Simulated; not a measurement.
Consider this model of amorphous zirconia (Zr30O60).

```
ZrO2
1.0
   10.53195    -0.08658     0.14228
   -0.08658    10.43921     0.09138
    0.14228     0.09138    10.28154
Zr O
30 60
Direct
  0.07932   0.75806   0.67209
  0.08418   0.71299   0.05294
  0.57011   0.38680   0.68657
  0.84646   0.51896   0.59975
  0.93273   0.22515   0.70179
  0.90991   0.43104   0.23986
  0.08440   0.69659   0.35804
  0.05876   0.46994   0.85119
  0.60181   0.73779   0.67883
  0.25093   0.08433   0.57196
  0.84284   0.96823   0.87003
  0.66579   0.28203   0.38107
  0.56173   0.07203   0.70037
  0.53919   0.92758   0.40225
  0.06379   0.17173   0.00582
  0.55067   0.86234   0.98375
  0.78309   0.68492   0.00647
  0.37838   0.23191   0.93075
  0.21748   0.43800   0.55475
  0.64417   0.14339   0.08923
  0.29499   0.91034   0.84967
  0.74461   0.67121   0.35101
  0.46887   0.55568   0.40616
  0.58307   0.46416   0.12984
  0.04177   0.17093   0.35727
  0.84675   0.92527   0.54149
  0.35580   0.57514   0.89601
  0.22574   0.41569   0.19206
  0.86829   0.94072   0.20552
  0.27182   0.01041   0.18808
  0.68104   0.48920   0.45420
  0.05507   0.05290   0.18743
  0.73010   0.86897   0.35432
  0.53387   0.28735   0.04447
  0.38754   0.48447   0.09567
  0.60451   0.60930   0.98935
  0.43107   0.40850   0.84098
  0.71336   0.79536   0.85046
  0.84041   0.08337   0.06276
  0.92047   0.75547   0.24111
  0.43659   0.02739   0.53461
  0.36007   0.09643   0.77996
  0.07533   0.55697   0.21174
  0.21967   0.52216   0.74787
  0.95828   0.60782   0.73376
  0.21064   0.01942   0.98933
  0.51625   0.38203   0.30905
  0.01653   0.83139   0.48323
  0.77643   0.55755   0.17452
  0.52631   0.73345   0.48429
  0.70287   0.84427   0.10746
  0.79497   0.07698   0.68934
  0.91751   0.56140   0.40460
  0.56781   0.22996   0.80552
  0.19304   0.29359   0.91324
  0.27818   0.21799   0.13728
  0.18048   0.54226   0.99837
  0.04245   0.12770   0.55902
  0.62029   0.10249   0.28787
  0.21827   0.07620   0.37455
  0.67380   0.55405   0.71248
  0.02733   0.39579   0.63932
  0.78177   0.34444   0.66449
  0.92829   0.87082   0.71396
  0.94449   0.58259   0.98432
  0.93320   0.84128   0.00307
  0.15240   0.63729   0.53062
  0.37362   0.77692   0.98384
  0.21489   0.90985   0.66925
  0.78198   0.71693   0.55066
  0.86896   0.29859   0.38275
  0.14122   0.34400   0.37706
  0.73098   0.31994   0.17433
  0.15148   0.76383   0.86656
  0.65972   0.03007   0.91300
  0.65007   0.92441   0.58798
  0.94895   0.31157   0.88564
  0.57324   0.63301   0.25641
  0.58752   0.22892   0.55373
  0.40645   0.90846   0.27765
  0.43897   0.66559   0.74581
  0.99950   0.08463   0.84095
  0.26195   0.26354   0.61117
  0.49258   0.89611   0.79004
  0.46233   0.03350   0.05372
  0.28962   0.53260   0.35140
  0.88581   0.04276   0.37679
  0.03414   0.31011   0.15363
  0.42377   0.45717   0.57179
  0.16961   0.80809   0.20471
```

Methods: PBE, scalar-relativistic without spin-orbit coupling; r2SCAN, scalar-relativistic without spin-orbit coupling; HSE06, scalar-relativistic without spin-orbit coupling. Neutral PBE cell, which sets geometry, pressure and energy: sampling: a 2×2×2 Γ-centred mesh; Fermi-Dirac width 0.02 eV; no spin polarisation. Exact exchange is cut at the faces of this 10 Å cell, which leaves hybrid gaps a finite-size error.

The cell was made by melting and quenching with the CHGNet potential and then relaxed with DFT. O atoms were pushed apart during the dynamics, to hinder bonds among them. The hot cell started wider than the set density and was brought back towards it in steps. It is the lowest in DFT energy of 4 quenches. It is a model cell: composition and starting density were chosen by hand, and all elements were melted together. No dispersion term was used. A short ab initio anneal came between quench and relaxation. The simulated quench is rapid and tends to freeze in more defects than a deposited or slowly cooled glass has. Values belong to this one cell and scatter from quench to quench. Volume and shape were free in the relaxation.

Q: Give the pressure, the energy against reference phases and the spacing of the highest filled and lowest empty levels.

A: 
```yaml
Pressure on a 2×2×2 Γ-centred mesh: -0.3 kbar
Largest force and stress component on that mesh (the relaxation ran on the zone centre alone): 0.07 eV/Å and 0.1 GPa
Energy relative to monoclinic ZrO2 (lowest mix at this level among the phases computed, not always the ambient ones): 0.162 eV/atom
Level gap on a 2×2×2 Γ-centred mesh (PBE): 3.42 eV
Level gap at the zone centre (PBE): 3.49 eV
Level gap at the zone centre (r2SCAN): 3.93 eV
Level gap at the zone centre (HSE06): 4.98 eV
Distance between the nearest levels spread over more than a fifth of the atoms or a third of the atoms of their main element (six at least) (PBE, zone centre): 3.65 eV
```

Q: At PBE and the zone centre, how localised are the states just below and above the Fermi level (participation number: the atoms over which a state spreads)?

A: The highest filled state is spread over 7.4 atoms' worth, largest on O81, with weights by element (charge in smoothed Voronoi cells) O 0.94, Zr 0.06. The lowest empty state is spread over 21.3 atoms' worth, largest on Zr29, with weights by element (charge in smoothed Voronoi cells) Zr 0.64, O 0.36.

At PBE the levels at the filled edge of the gap are localised (band-tail or defect states).

Bonds are counted up to Zr-Zr 3.41 Å, Zr-O 2.62 Å, O-O 1.58 Å. Two cations that share two anions don't count as bonded, nor two that share one unless they lie closer than Zr-Zr 3.32 Å.

Added carriers, by the program with PBE, scalar-relativistic without spin-orbit coupling on the zone centre alone. Charged cells keep the cell fixed and stand in a uniform background, with no image correction, at a width of 0.01 eV; where the count is odd the moment is locked at 1 μB, unless the neutral cell bore moments. Each starts from the undistorted neutral geometry alone. PBE's self-interaction favours spread-out carriers, so it can miss traps that a hybrid finds.

Q: What happens at PBE when the cell takes an extra electron and the atoms relax?

A: Relaxation lowers the charged cell by 0.39 eV. The largest moves are O36 0.37 Å, O51 0.33 Å, Zr17 0.25 Å, Zr16 0.21 Å. The level that holds the added charge spreads over 8.8 atoms' worth, most on Zr20 (weight 0.23): a partly localised carrier. No bond crosses its cut-off with a change of over 0.15 Å (metal-metal contacts aside). Made neutral again at that geometry, the cell lies +0.69 eV from the neutral start.

Q: What happens at PBE when the cell takes a hole and the atoms relax?

A: Relaxation lowers the charged cell by 0.27 eV. The largest moves are O81 0.19 Å, O84 0.13 Å, O89 0.11 Å, Zr9 0.11 Å. The level that was emptied spreads over 3.1 atoms' worth, most on O81 (weight 0.53): a localised (trapped) carrier, which neighbours of that atom can share. No bond crosses its cut-off with a change of over 0.15 Å (metal-metal contacts aside). Made neutral again at that geometry, the cell lies +0.83 eV from the neutral start.
